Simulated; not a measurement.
Take InSb in the zinc blende structure (space group F-43m, No. 216; a = 6.556 Å) as the base. Axes: x, y, z lie along the cube axes.

One thing is altered: compressive biaxial strain of 1.22 % in the plane normal to [111], as in epitaxy on a mismatched substrate; the out-of-plane cell vector and the atoms relax.

Levels (PAW): r2SCAN (500 eV, scalar-relativistic without spin-orbit coupling); HSE06+SOC (420 eV, with spin-orbit coupling).

The geometry is relaxed with r2SCAN.

| Quantity | Value |
|---|---|
| r2SCAN valence-band top at Γ | 0.00, 0.00, -0.15 eV |
| r2SCAN lowest conduction level above the VBM at special points | Γ 0.08 eV; L 0.70 eV; T 0.93 eV |

With HSE06+SOC at the same geometry, the valence-band top at Γ (three highest Kramers pairs, from the VBM) becomes 0.00, -0.10, -0.88 eV (r2SCAN: 0.00, 0.00, -0.15 eV); the lowest conduction level above the VBM at special points goes from Γ 0.08 eV; L 0.70 eV; T 0.93 eV to Γ 0.07 eV; L 0.71 eV; T 0.94 eV.

Single points use the geometry relaxed with r2SCAN. Differences between runs with and without spin-orbit coupling are approximate. With Sb present, leaving out spin-orbit coupling can change the band edges. The levels and masses belong to the bands next to the band gap. Whether these cells are dynamically stable was not tested. The runs without spin-orbit coupling are not spin-polarised. Labels are those of the standard path for the cell's own space group.
